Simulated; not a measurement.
A structure of GaSe on GaSe (facing atoms over hollows or bridges) off equilibrium:

```xyz
8
Lattice="3.7709 0.0000 0.0000 -1.8855 3.2657 0.0000 0.0000 0.0000 30.9000" Properties=species:S:1:pos:R:3 pbc="T T T"
Se     1.8855     1.0886     9.0000
Ga     0.0000     2.1771    10.1700
Ga     0.0000     2.1771    12.6300
Se     1.8855     1.0886    13.8000
Se     0.0000     0.0000    17.1000
Ga     0.0000     2.1771    18.2700
Ga     0.0000     2.1771    20.7300
Se     0.0000     0.0000    21.9000
```

Level of theory: PBE+D3(BJ) (plane waves to 420 eV, PAW). Spin–orbit coupling is left out. Its k-point mesh 9×9×1, Fermi–Dirac width 0.01 eV. A dipole correction is on.

Question: What forces act on the atoms (eV/Å, in the order given)?

Answer: 
```csv
atom,Fx,Fy,Fz
Se1,0.000,0.000,-0.081
Ga2,0.000,0.000,0.177
Ga3,0.000,0.000,-0.143
Se4,0.000,0.000,0.098
Se5,0.000,0.000,-0.098
Ga6,0.000,0.000,0.143
Ga7,0.000,0.000,-0.177
Se8,0.000,0.000,0.081
```
